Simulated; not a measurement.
Input for Cu 18R (hccchc) (a stacking that need not occur in nature):

Input:
```yaml
crystal:
  lattice:
    - [2.566797603, 0.0, 0.0]
    - [-1.283398801, 2.222911931, -0.000000018]
    - [0.0, -0.000000302, 37.724065996]
  atoms:
    - { symbol: Cu, position: [0.0, 0.0, 0.0] }
    - { symbol: Cu, position: [0.6666667, 1.3333333, 0.0555556] }
    - { symbol: Cu, position: [0.3333333, 0.6666667, 0.1111111] }
    - { symbol: Cu, position: [0.0, 0.0, 0.1666667] }
    - { symbol: Cu, position: [0.6666667, 1.3333333, 0.2222222] }
    - { symbol: Cu, position: [0.0, 0.0, 0.2777778] }
    - { symbol: Cu, position: [0.3333333, 0.6666667, 0.3333333] }
    - { symbol: Cu, position: [0.0, 0.0, 0.3888889] }
    - { symbol: Cu, position: [0.6666667, 1.3333333, 0.4444444] }
    - { symbol: Cu, position: [0.3333333, 0.6666667, 0.5] }
    - { symbol: Cu, position: [0.0, 0.0, 0.5555556] }
    - { symbol: Cu, position: [0.3333333, 0.6666667, 0.6111111] }
    - { symbol: Cu, position: [0.6666667, 1.3333333, 0.6666667] }
    - { symbol: Cu, position: [0.3333333, 0.6666667, 0.7222222] }
    - { symbol: Cu, position: [0.0, 0.0, 0.7777778] }
    - { symbol: Cu, position: [0.6666667, 1.3333333, 0.8333333] }
    - { symbol: Cu, position: [0.3333333, 0.6666667, 0.8888889] }
    - { symbol: Cu, position: [0.6666667, 1.3333333, 0.9444444] }
basis:
  ecutwfc: 420
  ecutrho_ratio: 4
  xc_grid: 2
kpoints:
  mp_grid: { grid: [27, 27, 3] }
hamiltonian:
  xc: pbe
  dispersion: none
  pseudopotentials: { kind: paw }
scf:
  n_extra_bands: 45
  occupations: { method: fermi_dirac, width: 0.1 }
output:
  forces: true
  stress: true
relax:
  f_tol: 0.01
  max_steps: 60
  cell: { stress_tol: 0.03 }
```

Level of theory: PBE (plane waves to 420 eV, PAW). Spin–orbit coupling is left out. Its k-point mesh 27×27×3, Fermi–Dirac width 0.1 eV.

Q: What does the end of the output print (band table and long remarks left out, numbers rounded to eight decimals)?

A: 
```
SCF converged after 6 iterations
Free energy (F): -119253.178213 eV
Harris-Foulkes:  -119253.178213 eV  (|F-HF|=4.37e-11)
Internal energy: -119252.987761 eV  (E = F + TS)
E sigma→0 (E₀):  -119253.082987 eV
Entropy (-TS):   -0.190452 eV (-10.581 meV/atom)
Fermi energy:    16.510310 eV
--- Per-component energies (eV) ---
  E_band       = -6548.942448
  E_kinetic    = 5396.190384
  E_local      = -73324.069596  (includes V_loc(G=0)·N_el)
  E_nonlocal   = 7017.872999
  E_hartree    = 32287.438688
  E_xc         = -1610.667658
  E_vxc        = -2078.437448  (∫ρ·V_xc dr)
  E_paw        = -29932.991379  (= ΣΔE_a)
  E_vpaw       = -8135.379907  (= ΣTr[D̂ρ^β])
  E_aug_tail   = 0.004610  (compensation charges beyond the density's cutoff)
  E_ewald      = -59086.765810
  E_smearing   = -0.190452  (= −TS)
  E_closure    = 0.000000  (closes the sum)
  Σ components = -119253.178213   (vs F -119253.178213, Δ=0.00e0)
--- Forces (eV/Å), atoms counted from 1 ---
  atom   1  Cu    0.00000000     0.00000000     0.00018271
  atom   2  Cu    0.00000000    0.00000000    -0.00015733
  atom   3  Cu    0.00000000     0.00000000     0.00000000
  atom   4  Cu     0.00000000     0.00000000     0.00015733
  atom   5  Cu     0.00000000    0.00000000    -0.00018271
  atom   6  Cu    0.00000000    0.00000000    0.00000000
  atom   7  Cu    0.00000000     0.00000000     0.00018271
  atom   8  Cu    0.00000000    0.00000000    -0.00015733
  atom   9  Cu    0.00000000    0.00000000     0.00000000
  atom  10  Cu     0.00000000     0.00000000     0.00015733
  atom  11  Cu     0.00000000    0.00000000    -0.00018271
  atom  12  Cu    0.00000000     0.00000000     0.00000000
  atom  13  Cu    0.00000000     0.00000000     0.00018271
  atom  14  Cu    0.00000000    0.00000000    -0.00015733
  atom  15  Cu     0.00000000     0.00000000     0.00000000
  atom  16  Cu    0.00000000     0.00000000     0.00015733
  atom  17  Cu     0.00000000    0.00000000    -0.00018271
  atom  18  Cu     0.00000000     0.00000000     0.00000000
  max |Σ_I F_I| component: 7.71e-18 eV/Å
--- Stress (GPa, compression-positive) ---
        0.006006      0.000000      0.000000
       0.000000       0.006006      0.000000
       0.000000      0.000000       0.005433
  P = ⅓ Tr σ = 0.0058 GPa (0.058 kbar)
--- Relaxed structure (3 steps of the walk, 3 accepted, 1 SCFs on fresh bases) ---
  F+E_penalty+E_count = -119253.17821316 eV   max|allowed force component| = 1.827e-4 eV/Å   (the final SCF, on the basis selected at the relaxed cell)
  cell:  # Å, volume = 215.2795 Å³
    - [2.56522346, 0.0, 0.0]
    - [-1.28261173, 2.22154868, 0.0]
    - [0.0, 1.73747461e-9, 37.77649804]
  atoms:
    - { symbol: Cu, position: [0.0, 0.0, 3.39453994e-5] }
    - { symbol: Cu, position: [0.66666667, 1.33333333, 0.05565137] }
    - { symbol: Cu, position: [0.33333333, 0.66666667, 0.11111111] }
    - { symbol: Cu, position: [0.0, 0.0, 0.16657085] }
    - { symbol: Cu, position: [0.66666667, 1.33333333, 0.22218828] }
    - { symbol: Cu, position: [0.0, 0.0, 0.27777778] }
    - { symbol: Cu, position: [0.33333333, 0.66666667, 0.33336728] }
    - { symbol: Cu, position: [0.0, 0.0, 0.38898470] }
    - { symbol: Cu, position: [0.66666667, 1.33333333, 0.44444444] }
    - { symbol: Cu, position: [0.33333333, 0.66666667, 0.49990419] }
    - { symbol: Cu, position: [0.0, 0.0, 0.55552161] }
    - { symbol: Cu, position: [0.33333333, 0.66666667, 0.61111111] }
    - { symbol: Cu, position: [0.66666667, 1.33333333, 0.66670061] }
    - { symbol: Cu, position: [0.33333333, 0.66666667, 0.72231803] }
    - { symbol: Cu, position: [0.0, 0.0, 0.77777778] }
    - { symbol: Cu, position: [0.66666667, 1.33333333, 0.83323752] }
    - { symbol: Cu, position: [0.33333333, 0.66666667, 0.88885494] }
    - { symbol: Cu, position: [0.66666667, 1.33333333, 0.94444444] }
```

Cost: very roughly 13 core-minutes.
